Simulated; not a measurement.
**Hypothetical CsCl type TaAs: thickness series**

Consider TaAs in the CsCl type structure (space group Pm-3m, No. 221; a = 3.178 Å; a hypothetical phase, not in the database extracts checked). Axes: x, y, z lie along the cube axes.

Free-standing slabs (2 atom(s) a layer) normal to [110] with 15 Å of vacuum; in-plane cell held at bulk.

Calculations: unnamed code, PBEsol, PAW, cutoff 420 eV, scalar-relativistic without spin-orbit coupling.

Notes on the quantities. excess energy per area of both faces: slab less bulk energy over the cell's area: twice a surface energy; uncertain by up to 0.2 J/m²; layer's space group: with vacuum.

| case | thickness between the outermost nuclei | excess energy per area of both faces | layer's space group |
|---|---|---|---|
| 1 layer | – | – | Pmmm (No. 47) |
| 2 layers | 2.53 Å | ___ | Pmma (No. 51) |
| 3 layers | 4.66 Å | 2.9 J/m² | Pmmm (No. 47) |
| 4 layers | 7.01 Å | 2.5 J/m² | Pmma (No. 51) |
| 5 layers | 9.23 Å | 2.7 J/m² | Pmmm (No. 47) |
| 6 layers | 11.51 Å | 2.6 J/m² | Pmma (No. 51) |
| 7 layers | 13.76 Å | 2.6 J/m² | Pmmm (No. 47) |

Task: What belongs in the blanks?

Result: 
- 2 layers, excess energy per area of both faces: 1.99 J/m²

The excess energy carries the mismatch between the slab's and the bulk's meshes. Whether these cells are dynamically stable was not tested. The final runs are not spin-polarised. TaAs has a high density of states at the Fermi level and may be magnetic at this level.
